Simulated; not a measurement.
Most stable of the computed structures of the (210) surface of germanium against the chemical potentials. Δμ(H) counts from half an H2 molecule at 0 K. Candidates: H on every dangling bond; no caps [spin start, no net moment]; rebonded: 1 pair of surface atoms bonded, H on every dangling bond; rebonded: 1 pair of surface atoms bonded, no caps (like top atoms buckled by 0.5 Å) [spin start, no net moment]; H on 3 of 4 dangling bonds, none on a one-bond Ge at depth 0.6 Å [spin, 1.0 μB a cell]; H on 3 of 4 dangling bonds, none on a one-bond Ge at depth 1.3 Å [spin, 1.0 μB a cell]; H on 3 of 4 dangling bonds, none on a two-bond Ge at depth 0.0 Å [spin, 0.8 μB a cell]. Reservoirs: Ge: germanium. These are constructed structures in small cells; real faces may alloy, dewet or reconstruct in larger ones, and not all known structures of the face are among them. Slabs of about 13 Å with all that they carry, Fermi-Dirac smearing of 0.025 eV. Bottom of the slabs: built like the top, H on every dangling bond, free. Relaxed from the named starts with such symmetry as they have, on meshes of like density; energies extrapolated to zero smearing; no spin-orbit coupling, no U. Spin-polarised runs, if any, are marked in brackets, and their order is one that fits the cell; the others ran without spin.

The numbers are results of PBE (plane waves to 420 eV, PAW), not measurements.

| Δμ(H) (eV) | lowest structure |
|---|---|
| -2.0 | ? |
| -1.5 | no caps |
| -1.0 | no caps |
| -0.5 | ? |
| 0.0 | H on every dangling bond |

Task: Complete the blanks.

Result: 
- -2.0, lowest structure: no caps
- -0.5, lowest structure: no caps
